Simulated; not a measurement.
The parent structure is Ge in the diamond structure (space group Fd-3m, No. 227; a = 5.7617 Å). Axes: x, y, z lie along the cube axes.

Method: plane-wave PAW DFT at the PBE level (unnamed code 420 eV), without spin-orbit coupling.

Before the change:

- Pressure: 0.0 GPa
- Volume per atom: 23.91 Å³

Now apply this change: compressive biaxial strain of 0.50 % in the plane normal to [001], as in epitaxy on a mismatched substrate; the out-of-plane cell vector and the atoms relax.

**Question.** Estimate the effect on the pressure.

**Answer.** The pressure (mean of the normal stresses, compression positive) goes from zero to 0.4 GPa.

**Question.** Estimate the effect on the volume per atom.

**Answer.** The volume per atom falls by 0.16 Å³ (23.91 Å³ → 23.75 Å³).

Whether these cells are dynamically stable was not tested.
